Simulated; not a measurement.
Cost and result by functional for the adsorption energy of N on the 1x1 (110) surface of 3C silicon carbide (cut with top plane C + Si), one in a 2x2 cell, started at the site 'over Si at depth 1.5 Å', in the program (plane waves, PAW). Single points on the PBE structure, on one kind of machine; costs are rough ratios of the slab run's core time (references not counted) to the cheapest single point. r2SCAN's cost holds its higher cutoff (500 against 420 eV). Differences are taken against r2SCAN for comparison alone: no measured value is at hand, so the table doesn't rank accuracy.

Set-up: 49 atoms, 7.7 Å thick at the start under the adsorbate (thin: gaps and levels are the slab's own); mesh 3x3x1; 0.01 eV smearing; dipole correction on; 24 atoms held, the rest relaxed; symmetry of the start imposed; spin-polarised, ending with about 1.0 μB a cell; orders that need a larger cell were not tried, no spin-orbit, no U, no dispersion correction. At the end it is bonded to C + 2 Si. In PBE this state lies 0.08 eV over the lowest of the starts that converged ('top C'). These notes are the PBE run's. r2SCAN: The program's check for a lower electronic state was not made. Adsorption energies are against ½ N2(g). A negative adsorption energy means that the adsorbate is more stable on the surface than in its reference.

| functional | relative cost | adsorption energy (eV) | less r2SCAN (eV) |
|---|---|---|---|
| RPBE | 1 | 0.96 | 0.09 |
| r2SCAN | 2 | 0.86 | 0.00 |
| PBE (the relaxed run's value) | – | 0.80 | -0.07 |

The values span 0.16 eV, while the single points' costs differ by a factor of roughly 2. Differences are of unrounded values.

The program is an electronic-structure code.
